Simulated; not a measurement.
A structure of tetragonal WSi2 (0 0 1) on antifluorite Mg2Si (0 0 1) (film strained to the substrate, started from cuts of the bulks and a machine-learned relaxation; slabs Mg10Si6 and W6Si16, which can lie off the formulas) off equilibrium:

```yaml
crystal:
  lattice:
    - [4.49948, 0.00000, -0.00415]
    - [0.00000, 4.49948, 0.01035]
    - [-0.78375, -1.05049, 32.21165]
  atoms:
    - { symbol: Mg, position: [0.50883, 0.04805, 0.07511] }
    - { symbol: Mg, position: [0.01067, 0.54683, 0.07720] }
    - { symbol: Mg, position: [0.54329, 0.07161, 0.27460] }
    - { symbol: Mg, position: [0.04413, 0.57086, 0.27540] }
    - { symbol: Mg, position: [0.02988, 0.56056, 0.17612] }
    - { symbol: Mg, position: [0.52890, 0.05708, 0.17489] }
    - { symbol: Mg, position: [0.61109, 0.13811, 0.47268] }
    - { symbol: Mg, position: [0.09719, 0.65552, 0.47264] }
    - { symbol: Mg, position: [0.05668, 0.58686, 0.37451] }
    - { symbol: Mg, position: [0.55544, 0.08947, 0.37414] }
    - { symbol: Si, position: [0.01822, 0.05531, 0.12746] }
    - { symbol: Si, position: [0.50431, 0.54064, 0.03079] }
    - { symbol: Si, position: [0.05125, 0.08177, 0.32417] }
    - { symbol: Si, position: [0.53698, 0.56638, 0.22597] }
    - { symbol: Si, position: [0.13229, 0.18100, 0.52405] }
    - { symbol: Si, position: [0.57814, 0.61555, 0.42210] }
    - { symbol: W, position: [0.70101, 0.77344, 0.76584] }
    - { symbol: W, position: [0.21358, 0.25381, 0.76672] }
    - { symbol: Si, position: [0.64448, 0.23681, 0.55843] }
    - { symbol: Si, position: [0.19123, 0.69509, 0.55840] }
    - { symbol: Si, position: [0.69711, 0.74285, 0.59551] }
    - { symbol: Si, position: [0.15867, 0.20955, 0.60327] }
    - { symbol: W, position: [0.66959, 0.24367, 0.64108] }
    - { symbol: W, position: [0.19496, 0.72120, 0.64095] }
    - { symbol: Si, position: [0.70198, 0.75485, 0.68136] }
    - { symbol: Si, position: [0.17888, 0.22690, 0.68475] }
    - { symbol: Si, position: [0.70237, 0.26693, 0.72455] }
    - { symbol: Si, position: [0.19327, 0.74361, 0.72452] }
    - { symbol: Si, position: [0.72600, 0.28953, 0.80799] }
    - { symbol: Si, position: [0.20467, 0.75984, 0.80801] }
    - { symbol: Si, position: [0.69756, 0.81222, 0.84975] }
    - { symbol: Si, position: [0.25004, 0.25477, 0.84983] }
    - { symbol: W, position: [0.75461, 0.31688, 0.89133] }
    - { symbol: W, position: [0.20899, 0.76661, 0.89162] }
    - { symbol: Si, position: [0.70375, 0.83677, 0.93324] }
    - { symbol: Si, position: [0.27098, 0.26712, 0.93223] }
    - { symbol: Si, position: [0.79720, 0.37402, 0.97528] }
    - { symbol: Si, position: [0.20893, 0.73692, 0.97626] }
```

All values below come from PBE (plane waves to 420 eV, PAW). Spin–orbit coupling is left out; the runs are not spin-polarised. Its k-point mesh 7×7×1, Fermi–Dirac width 0.05 eV.

Task: What forces act on the atoms (eV/Å, in the order given), and what is the pressure?

Result: 
| atom | Fx | Fy | Fz |
|---|---|---|---|
| Mg1 | 0.028 | 0.017 | 0.030 |
| Mg2 | -0.007 | 0.004 | -0.040 |
| Mg3 | 0.000 | 0.042 | -0.069 |
| Mg4 | 0.007 | 0.021 | -0.124 |
| Mg5 | -0.014 | 0.017 | 0.083 |
| Mg6 | -0.030 | 0.025 | 0.145 |
| Mg7 | -0.046 | 0.011 | -0.262 |
| Mg8 | 0.001 | -0.051 | -0.259 |
| Mg9 | 0.127 | 0.067 | -0.307 |
| Mg10 | 0.050 | 0.142 | -0.292 |
| Si11 | 0.060 | -0.047 | -0.197 |
| Si12 | 0.011 | -0.091 | 0.310 |
| Si13 | -0.026 | -0.036 | 0.345 |
| Si14 | 0.007 | -0.032 | -0.007 |
| Si15 | -0.092 | -0.124 | 0.776 |
| Si16 | -0.021 | -0.029 | 0.754 |
| W17 | 0.247 | -0.332 | -0.056 |
| W18 | -0.298 | 0.350 | -0.292 |
| Si19 | 0.154 | -0.113 | -0.075 |
| Si20 | -0.116 | 0.099 | -0.076 |
| Si21 | -0.422 | -0.363 | -0.277 |
| Si22 | 0.316 | 0.281 | 0.233 |
| W23 | 0.746 | -0.295 | 0.222 |
| W24 | -0.584 | 0.523 | 0.293 |
| Si25 | -0.510 | -0.266 | 0.324 |
| Si26 | 0.566 | 0.428 | -0.512 |
| Si27 | -0.419 | -0.238 | 0.188 |
| Si28 | 0.425 | 0.053 | 0.205 |
| Si29 | 0.069 | -0.104 | -0.043 |
| Si30 | -0.079 | 0.042 | -0.037 |
| Si31 | 0.748 | -0.780 | 0.136 |
| Si32 | -0.779 | 0.715 | 0.101 |
| W33 | -1.397 | -1.029 | -0.546 |
| W34 | 1.246 | 1.061 | -0.696 |
| Si35 | 0.739 | -0.310 | 0.304 |
| Si36 | -0.637 | 0.292 | 0.310 |
| Si37 | 0.132 | -0.454 | -0.278 |
| Si38 | -0.203 | 0.504 | -0.313 |

Pressure: 1.33 GPa.
